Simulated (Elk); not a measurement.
## Several settings converged on Cs (Im-3m, 1 atom in the cell)

```
Cs
1.0
   -3.03475     3.03475     3.03475
    3.03475    -3.03475     3.03475
    3.03475     3.03475    -3.03475
Cs
1
Cartesian
  0.00000   0.00000   0.00000
```

Base method: PBEsol, all-electron FP-LAPW, Elk's shipped species files, APW+lo basis with extra local orbitals (Elk).

Base settings: xctype = 22; rgkmax = 7.5; swidth = 0.00367493 Ha; ngridk = 7 7 7; gmaxvr = 14 1/bohr; nxlo = 2; lorbcnd = true; lmaxi = 2; maxscl = 100.

**The k-point mesh at a smearing width of 0.02 eV**

In this ladder: swidth = 0.000734986 Ha.

Only quantities that move along the ladder and can be compared are tabulated.

```tsv
ngridk	free energy less the last step's (meV/atom)
3 3 3	-76.16
4 4 4	55.96
5 5 5	-5.32
6 6 6	14.19
7 7 7	-2.03
9 9 9	-2.08
10 10 10	3.47
15 15 15	-0.65
18 18 18	0.00
```

Coarsest ngridk that holds the free energy within 1 meV/atom: not settled: the last two steps still differ by 0.65 meV/atom, over half the tolerance, so the ladder does not show it.

Two neighbours can agree and both be off: 7 7 7 and 9 9 9 differ by 0.04 meV/atom in the free energy, yet lie about 2.1 meV/atom from the last step.

**The k-point mesh at a smearing width of 0.3 eV**

In this ladder: swidth = 0.0110248 Ha.

Only quantities that move along the ladder and can be compared are tabulated.

| ngridk | free energy less the last step's (meV/atom) |
|---|---|
| 3 3 3 | -18.19 |
| 4 4 4 | 2.77 |
| 5 5 5 | -0.72 |
| 6 6 6 | -0.02 |
| 7 7 7 | -0.01 |
| 9 9 9 | 0.07 |
| 10 10 10 | -0.09 |
| 15 15 15 | -0.08 |
| 18 18 18 | 0.00 |

Coarsest ngridk that holds the free energy within 0.5 meV/atom of the last step, with all finer ones: 6 6 6; the step before is off by 0.72 meV/atom.

**The width of Gaussian smearing**

In this ladder: ngridk = 12 12 12; stype = 0.

Narrow widths need finer meshes than wide ones, so the last steps can hold mesh noise.

Only quantities that move along the ladder and can be compared are tabulated; pressure and forces are left out, as mesh noise rules them at narrow widths.

```csv
swidth,total energy (no entropy term) less the last step's (meV/atom)
0.0367493 Ha,263.50
0.0183747 Ha,64.41
0.0110248 Ha,22.28
0.00734986 Ha,9.31
0.00367493 Ha,2.13
0.00183747 Ha,0.00
```

Widest swidth that holds the total energy (no entropy term) within 5 meV/atom of the last step, with all finer ones: 0.00367493 Ha; the step before is off by 9.3 meV/atom.

On the base run: the starting cell has typed, rounded lattice constants, without a prior relaxation at this level. Its lattice was rescaled by up to half a per cent. Values depend on the basis (sphere radii, cutoffs, local orbitals), which need not be converged.

Left out of this page: 2 runs of the series outside the window shown, repeating another row's setting, or not comparable.
